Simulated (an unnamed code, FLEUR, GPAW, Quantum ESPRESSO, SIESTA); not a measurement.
## One structure in several programs: Mg₂Cu (Ibam, 6 atoms in the cell)

Self-consistent single point.

```
CELL_PARAMETERS angstrom
     -3.19527     3.20147     2.59491
      3.19527    -3.20147     2.59491
      3.19527     3.20147    -2.59491
ATOMIC_POSITIONS crystal
  Mg 0.66795 0.83211 0.50006
  Mg 0.33205 0.16789 0.49994
  Mg 0.83205 0.33211 0.16416
  Mg 0.16795 0.66789 0.83584
  Cu 0.75000 0.75000 0.00000
  Cu 0.25000 0.25000 0.00000
```

Shared settings, as the unnamed code writes them: kpoints.mp_grid.grid = 2 2 2; scf.occupations.method = fermi_dirac; scf.occupations.width = 0.1 eV. Potentials and cutoffs stand in the table.

| code | model | pressure (GPa) | largest force (eV/Å) | cutoff |
|---|---|---|---|---|
| Quantum ESPRESSO | PBEsol, SSSP 1.1.2 efficiency (PBE) pseudopotentials | 0.00 | 0.062 | 50 Ry |
| FLEUR | PBEsol, all-electron FLAPW (FLEUR), scalar-relativistic valence | – | 0.063 | Kmax 4 1/bohr |
| SIESTA | GGA PBEsol, numerical atomic orbitals DZP, PseudoDojo PBEsol standard norm-conserving potentials (rewritten from UPF to PSML) | 2.07 | 0.015 | grid 400 Ry |
| unnamed code | PBEsol, PAW files made with PBE | 0.30 | 0.063 | default |
| GPAW | PBEsol, GPAW PAW datasets PBEsol (made by gpaw-setup) | 0.45 | 0.050 | 850 eV |

A dash marks a value that a program does not give, or that is left out as unsure.

On the unnamed code's run: spin polarisation is off.

The spread over the programs that give each value: pressure within 2.07 GPa; largest force within 0.048 eV/Å.

SIESTA uses small atom-centred bases, whose incompleteness enters pressures, forces and empty levels differently from a plane-wave cutoff. FLEUR treats all electrons, but the usual bases taken here (sphere radii, linearisation, local orbitals, empty states) were not tested for convergence, so the values are no reference for the others. The unnamed code's pressure is given at a fixed set of plane waves, as the other plane-wave codes print theirs. In the pressure, SIESTA (by 1.77) lies more than 1 GPa from the median of the plane-wave programs.

On the base mesh (5 5 5) the same programs gave: the unnamed code pressure -0.22 GPa; Quantum ESPRESSO pressure -0.54 GPa; GPAW pressure -0.06 GPa; SIESTA pressure 1.74 GPa.

The values differ from the base mesh's, so the mesh still matters here: the table compares the programs at equal settings.

The starting cell comes from a database of computed structures (which also holds hypothetical and non-ambient phases and stackings), without a prior relaxation at this level.

Left out of this page: ABINIT (with a known weakness of the program); CP2K (unsound by tests on forces, stress, charge or solver warnings); Elk (not drawn, or without a comparable value).

Keys are those of the unnamed code.
